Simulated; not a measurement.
The program is run on CsFeCl₃ (P6_3/mmc, 10 atoms in the cell), and the run fails. The aim is a self-consistent single point with DFT, PBEsol, plane waves, default PAW files made with PBE.

Cell that was meant: a = 7.2460 Å, b = 7.2460 Å, c = 6.0400 Å, α = 90.00°, β = 90.00°, γ = 120.00°.

Part of the input:

Input:
```yaml
  spin_polarized: true
scf:
  occupations:
    method: fixed
output:
  forces: true
  eigenvalues: true
```

Output, abridged:

```
Error: inconsistent input (scf.occupations.method, magnetization): a σ = 0 step fill (method: fixed, or a smearing width below the step floor) with no hard lock on the total moment puts the same N_el/2 bands in each spin channel, which gives a total moment of zero, but the starting moments sum to +8.0000 μB; make the starting moments (crystal.atoms[].spin / magnetization.per_species / magnetization.initial_magnetization) sum to zero, or set magnetization.spin_locking.lock_magnetization: hard with an even integer magnetization.initial_magnetization, or use a smearing method with a finite width, such as fermi_dirac
```

Q: Read the log: what does the program object to, and what is the fix?

A: Fixed occupations with no lock on the total moment fill the same number of bands in each spin channel, which gives a total moment of zero, but the starting moments sum to +8 μB. To fix it, use a smearing, lock the total moment, or make the starting moments sum to zero. The program stopped before any SCF iteration.

The sound input it was made from differs as follows (other fixes are possible):
```diff
-    method: fixed
+    method: cold
+    width: 0.136
```

With that input, the run converged, with 32 iterations in all over 4 SCF loops: free energy E − TS (on the zero of these files) -26446.7679 eV; Fermi level (on the code's own zero) 5.63 eV; pressure -1.90 GPa; largest force (vector length) 0.327 eV/Å; size of the cell's spin moment 8.00 μB (DFT, PBEsol, plane waves, default PAW files made with PBE).

On the sound input: the starting cell comes from a database of published, mostly measured structures (it also holds non-ambient and calculated ones), without a prior relaxation at this level. The run is ferromagnetic, and its electronic state has a lower symmetry than the crystal. The program's own search went through several solutions, and an earlier loop had settled at -26446.784 eV, below the final one, so the state given here need not be the lowest. The program's pressure includes its estimate of the finite-basis (Pulay) stress.
